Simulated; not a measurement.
A set of related cells and their work function (top / bottom face where they differ).

Cell A: a slab of Zr (hcp, P6₃/mmc) cut along (0001), 40 atoms, hexagonal cell of 9.69 Å (81.4 Å²), symmetry P3, 10.7 Å thick under 16 Å of vacuum, in-plane vectors held at the crystal's; planes from bottom to top: Zr9 × 3 | Zr8 | Zr | CH3; added, foreign or displaced atoms, above the top plane: CH3 bound through C to 1 Zr at 2.25 Å; spin state with PBE: run without spin, k-point mesh 5×5×1.
```xyz
40
Lattice="9.6927 0.0000 0.0000 4.8464 8.3942 0.0000 0.0000 0.0000 26.2294" Properties=species:S:1:pos:R:3 pbc="T T T"
Zr     9.6921     1.8770     8.0245
Zr     3.2539     1.8833     8.0531
Zr     6.4348     1.8763     8.0531
Zr    11.3069     4.6638     8.0178
Zr     4.8504     4.6345     8.0531
Zr     8.0782     4.6643     8.0178
Zr    12.9139     7.4551     8.0245
Zr     6.4722     7.4562     8.0245
Zr     9.6930     7.4602     8.0178
Zr     0.0000     0.0000    10.4292
Zr     3.2362     0.0073    10.4622
Zr     6.4599     0.0008    10.4653
Zr     1.6171     2.7993    10.4653
Zr     4.8464     2.7981    10.5632
Zr     8.0684     2.7990    10.4622
Zr     3.2346     5.5879    10.4622
Zr     6.4621     5.5940    10.4653
Zr     9.6927     5.5961    10.4537
Zr     9.6777     1.8322    13.1381
Zr     3.2702     1.8827    13.2006
Zr     6.4271     1.8907    13.2006
Zr    11.2903     4.6881    13.1258
Zr     4.8417     4.6207    13.2006
Zr     8.1076     4.6666    13.1258
Zr    12.9599     7.4651    13.1381
Zr     6.4406     7.4911    13.1381
Zr     9.6803     7.4336    13.1258
Zr     0.0000     0.0000    15.5905
Zr     3.2619     0.0001    15.5677
Zr     6.4372    -0.0082    15.5432
Zr     1.6207     2.8235    15.5432
Zr     4.8464     2.7981    16.0776
Zr     8.0617     2.8248    15.5677
Zr     3.2155     5.5692    15.5677
Zr     6.4812     5.5788    15.5432
Zr     9.6927     5.5961    15.6234
C      4.8464     2.7981    18.3254
H      5.7727     2.3481    18.7255
H      4.7728     3.8253    18.7255
H      3.9935     2.2208    18.7255
```

Cell B: a slab of Zr (hcp, P6₃/mmc) cut along (0001), 40 atoms, hexagonal cell of 9.69 Å (81.4 Å²), symmetry P3, 9.8 Å thick under 16 Å of vacuum, in-plane vectors held at the crystal's; planes from bottom to top: Zr9 × 4 | C | H3; added, foreign or displaced atoms, above the top plane: CH3 bound through C to 3 Zr at 2.55 Å; spin state with PBE: run without spin, k-point mesh 5×5×1.
```
Zr36CH3
1.0
    9.69273     0.00000     0.00000
    4.84637     8.39415     0.00000
    0.00000     0.00000    25.77756
Zr C H
36 1 3
Direct
  0.88728   0.22296   0.31319
  0.22296   0.22310   0.31319
  0.55546   0.22218   0.31385
  0.88850   0.55645   0.31293
  0.22218   0.55569   0.31385
  0.55569   0.55546   0.31385
  0.88838   0.88850   0.31293
  0.22310   0.88728   0.31319
  0.55645   0.88838   0.31293
  0.99986   0.99971   0.40710
  0.33376   0.99986   0.40710
  0.66671   0.99988   0.40809
  0.99971   0.33376   0.40710
  0.33338   0.33356   0.40876
  0.66640   0.33338   0.40876
  0.99988   0.66674   0.40809
  0.33356   0.66640   0.40876
  0.66674   0.66671   0.40809
  0.88857   0.22236   0.51143
  0.22236   0.22240   0.51143
  0.55453   0.22422   0.51351
  0.88954   0.55427   0.51162
  0.22422   0.55459   0.51351
  0.55459   0.55453   0.51351
  0.88953   0.88954   0.51162
  0.22240   0.88857   0.51143
  0.55427   0.88953   0.51162
  0.00045   0.00048   0.60649
  0.33240   0.00045   0.60649
  0.66794   0.99746   0.60660
  0.00048   0.33240   0.60649
  0.33228   0.33227   0.60907
  0.66878   0.33228   0.60907
  0.99746   0.66793   0.60660
  0.33227   0.66878   0.60907
  0.66793   0.66794   0.60660
  0.44444   0.44444   0.67565
  0.56413   0.38428   0.69481
  0.38493   0.56413   0.69481
  0.38428   0.38493   0.69481
```

Computed with an electronic-structure code (plane waves, PAW), its PAW set soft_1, cutoff 420 eV, 500 eV for r2SCAN. The structures are at rest with PBE, within the held lattices; other levels are single points on them. Neutral cells; Fermi-Dirac smearing of at most 0.10 eV in the solids, energies taken to zero width. The lattices are those relaxed with PBE, so at other levels the solids can be strained, which adds to the spread. Larger cells are relaxed from a start prepared with the learned potential CHGNet, on a coarser mesh till forces fall under 0.03 eV/Å, which some starts already meet. The structures are the rest points that the relaxations reached, not proven lowest: the threefold axis through the methyl was kept, so it couldn't slide off its site, and the one-Zr site of A may be a saddle. Values are for these cell sizes. The runs are scalar-relativistic, without spin-orbit coupling. A dispersion term ran beside these levels; it doesn't touch the electrons. Vacuum level less Fermi level; the slabs are metallic.

Question: Give the work function (top / bottom face where they differ) (eV) at the level r2SCAN, cell by cell.

Answer: 
```tsv
system	r2SCAN
A	4.29 / 4.24
B	3.96 / 4.25
```

With r2SCAN the top face's value of A exceeds that of B by 0.33 eV.

Question: And at the other levels?

Answer: 
```json
[
 {"system": "A", "PBE": "4.23 / 4.16"},
 {"system": "B", "PBE": "3.91 / 4.16"}
]
```

With PBE the top face's value of A exceeds that of B by 0.32 eV.

The program is an electronic-structure code.
